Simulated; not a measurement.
Results of r²SCAN (PAW) for AlB2-type AlB2.

Settings: plane-wave cutoff 560 eV, 24×24×18 k mesh (along the axes of the cell as run), Fermi–Dirac smearing 0.05 eV, scalar-relativistic PAW data made under PBE.

Shape and atoms are relaxed at each volume.

Pressure at four volumes; x = ln(V/8.454 Å³). One pressure is withheld.

```csv
V (Å³/atom),x,P (GPa)
8.116,-0.0408,8.28
8.454,0.0000,0.00
8.623,0.0198,-3.56
8.792,0.0392,?
```

Pass a parabola P(x) through the three rows shown, estimate the bulk modulus and its pressure derivative near zero pressure, and predict the withheld pressure.

Slopes between the rows: (0.00 − (8.28))/(0.0000 − (-0.0408)) = -202.94 and (-3.56 − (0.00))/(0.0198 − (0.0000)) = -179.80 GPa. Their difference over the span 0.0606 is c = 23.14/0.0606 = 381.8 GPa, so P(x) = 8.28 + (-202.94)(x − (-0.0408)) + 381.8 (x − (-0.0408))(x − (0.0000)). At the middle row B = −dP/dx = −[-202.94 + 381.8 × 0.0408] = 187.4 GPa, and B′ = dB/dP = 2c/B = 4.1. At x = 0.0392 the parabola gives -6.76 GPa; the run gives -6.79 GPa. The Birch–Murnaghan fit to the energies at all volumes has B0 = 187 GPa and B′ = 4.0.

Measured, for comparison: bulk modulus 170 ± 1 GPa (300 K, not corrected to a static lattice, Al-deficient sample, Al0.89B2; as tabulated in Loa et al. (2002), arXiv:cond-mat/0206051). Computed less measured: bulk modulus +10 %.

The program is an electronic-structure code.
